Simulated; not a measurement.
An input for Li 21R (hchhhhh) (a stacking that need not occur in nature):

Input:
```yaml
crystal:
  lattice:
    - [3.056488578, -0.000000027, 0.000000021]
    - [-1.528244263, 2.646996769, -0.000000011]
    - [0.000000367, 0.0, 52.407861105]
  atoms:
    - { symbol: Li, position: [0.0, 0.0, 0.0] }
    - { symbol: Li, position: [0.6666667, 1.3333333, 0.047619] }
    - { symbol: Li, position: [0.3333333, 0.6666667, 0.0952381] }
    - { symbol: Li, position: [0.6666667, 1.3333333, 0.1428571] }
    - { symbol: Li, position: [0.3333333, 0.6666667, 0.1904762] }
    - { symbol: Li, position: [0.6666667, 1.3333333, 0.2380952] }
    - { symbol: Li, position: [0.3333333, 0.6666667, 0.2857143] }
    - { symbol: Li, position: [0.6666667, 1.3333333, 0.3333333] }
    - { symbol: Li, position: [0.3333333, 0.6666667, 0.3809524] }
    - { symbol: Li, position: [0.0, 0.0, 0.4285714] }
    - { symbol: Li, position: [0.3333333, 0.6666667, 0.4761905] }
    - { symbol: Li, position: [0.0, 0.0, 0.5238095] }
    - { symbol: Li, position: [0.3333333, 0.6666667, 0.5714286] }
    - { symbol: Li, position: [0.0, 0.0, 0.6190476] }
    - { symbol: Li, position: [0.3333333, 0.6666667, 0.6666667] }
    - { symbol: Li, position: [0.0, 0.0, 0.7142857] }
    - { symbol: Li, position: [0.6666667, 1.3333333, 0.7619048] }
    - { symbol: Li, position: [0.0, 0.0, 0.8095238] }
    - { symbol: Li, position: [0.6666667, 1.3333333, 0.8571429] }
    - { symbol: Li, position: [0.0, 0.0, 0.9047619] }
    - { symbol: Li, position: [0.6666667, 1.3333333, 0.952381] }
basis:
  ecutwfc: 420
  ecutrho_ratio: 4
  xc_grid: 2
kpoints:
  mp_grid: { grid: [27, 27, 2] }
hamiltonian:
  xc: pbe
  dispersion: none
  pseudopotentials: { kind: paw }
scf:
  n_extra_bands: 17
  occupations: { method: fermi_dirac, width: 0.1 }
output:
  forces: true
  stress: true
relax:
  f_tol: 0.01
  max_steps: 60
  cell: { stress_tol: 0.03 }
```

All values below come from PBE (plane waves to 420 eV, PAW). No spin–orbit coupling. Its k-point mesh 27×27×2, Fermi–Dirac width 0.1 eV.

What does the end of the output print (band table and long remarks left out, numbers rounded to eight decimals)?


```
SCF converged after 4 iterations
Free energy (F): -4298.620057 eV
Harris-Foulkes:  -4298.620057 eV  (|F-HF|=4.55e-12)
Internal energy: -4298.290893 eV  (E = F + TS)
E sigma→0 (E₀):  -4298.455475 eV
Entropy (-TS):   -0.329164 eV (-15.674 meV/atom)
Fermi energy:    1.019231 eV
--- Per-component energies (eV) ---
  E_band       = -1917.041956
  E_kinetic    = 445.544471
  E_local      = -2774.580739  (includes V_loc(G=0)·N_el)
  E_nonlocal   = -698.129109
  E_hartree    = 823.864931
  E_xc         = -211.485699
  E_vxc        = -272.239504  (∫ρ·V_xc dr)
  E_paw        = -441.246418  (= ΣΔE_a)
  E_vpaw       = -265.367103  (= ΣTr[D̂ρ^β])
  E_aug_tail   = 0.000180  (compensation charges beyond the density's cutoff)
  E_ewald      = -1442.258510
  E_smearing   = -0.329164  (= −TS)
  E_closure    = 0.000000  (closes the sum)
  Σ components = -4298.620057   (vs F -4298.620057, Δ=0.00e0)
--- Forces (eV/Å), atoms counted from 1 ---
  atom   1  Li    0.00000000    0.00000000    -0.00021097
  atom   2  Li    0.00000000     0.00000000    0.00000000
  atom   3  Li     0.00000000     0.00000000     0.00021097
  atom   4  Li    0.00000000    0.00000000    -0.00004292
  atom   5  Li    0.00000000    0.00000000    -0.00001089
  atom   6  Li     0.00000000     0.00000000     0.00001089
  atom   7  Li     0.00000000     0.00000000     0.00004292
  atom   8  Li    0.00000000    0.00000000    -0.00021097
  atom   9  Li    0.00000000    0.00000000    0.00000000
  atom  10  Li     0.00000000     0.00000000     0.00021097
  atom  11  Li    0.00000000    0.00000000    -0.00004292
  atom  12  Li    0.00000000    0.00000000    -0.00001089
  atom  13  Li     0.00000000     0.00000000     0.00001089
  atom  14  Li     0.00000000     0.00000000     0.00004292
  atom  15  Li    0.00000000    0.00000000    -0.00021097
  atom  16  Li     0.00000000     0.00000000    0.00000000
  atom  17  Li     0.00000000     0.00000000     0.00021097
  atom  18  Li    0.00000000    0.00000000    -0.00004292
  atom  19  Li    0.00000000    0.00000000    -0.00001089
  atom  20  Li     0.00000000     0.00000000     0.00001089
  atom  21  Li     0.00000000     0.00000000     0.00004292
  max |Σ_I F_I| component: 1.39e-17 eV/Å
--- Stress (GPa, compression-positive) ---
        0.002528      0.000000       0.000000
       0.000000       0.002528       0.000000
        0.000000       0.000000       0.017735
  P = ⅓ Tr σ = 0.0076 GPa (0.076 kbar)
--- Relaxed structure (2 steps of the walk, 2 accepted, 1 SCFs on fresh bases) ---
  F+E_penalty+E_count = -4298.62005691 eV   max|allowed force component| = 2.110e-4 eV/Å   (the final SCF, on the basis selected at the relaxed cell)
  cell:  # Å, volume = 424.9281 Å³
    - [3.05772000, -2.85225938e-8, 0.0]
    - [-1.52885997, 2.64806321, 0.0]
    - [3.46723724e-9, 4.95651128e-9, 52.47945932]
  atoms:
    - { symbol: Li, position: [0.0, 0.0, 1.94943405e-5] }
    - { symbol: Li, position: [0.66666667, 1.33333333, 0.04761905] }
    - { symbol: Li, position: [0.33333333, 0.66666667, 0.09521860] }
    - { symbol: Li, position: [0.66666667, 1.33333333, 0.14284389] }
    - { symbol: Li, position: [0.33333333, 0.66666667, 0.19047107] }
    - { symbol: Li, position: [0.66666667, 1.33333333, 0.23810036] }
    - { symbol: Li, position: [0.33333333, 0.66666667, 0.28572754] }
    - { symbol: Li, position: [0.66666667, 1.33333333, 0.33335283] }
    - { symbol: Li, position: [0.33333333, 0.66666667, 0.38095238] }
    - { symbol: Li, position: [0.0, 0.0, 0.42855193] }
    - { symbol: Li, position: [0.33333333, 0.66666667, 0.47617722] }
    - { symbol: Li, position: [0.0, 0.0, 0.52380440] }
    - { symbol: Li, position: [0.33333333, 0.66666667, 0.57143369] }
    - { symbol: Li, position: [0.0, 0.0, 0.61906087] }
    - { symbol: Li, position: [0.33333333, 0.66666667, 0.66668616] }
    - { symbol: Li, position: [0.0, 0.0, 0.71428571] }
    - { symbol: Li, position: [0.66666667, 1.33333333, 0.76188527] }
    - { symbol: Li, position: [0.0, 0.0, 0.80951056] }
    - { symbol: Li, position: [0.66666667, 1.33333333, 0.85713774] }
    - { symbol: Li, position: [0.0, 0.0, 0.90476703] }
    - { symbol: Li, position: [0.66666667, 1.33333333, 0.95239421] }
```

Cost: about 9 core-minutes (a rough figure).
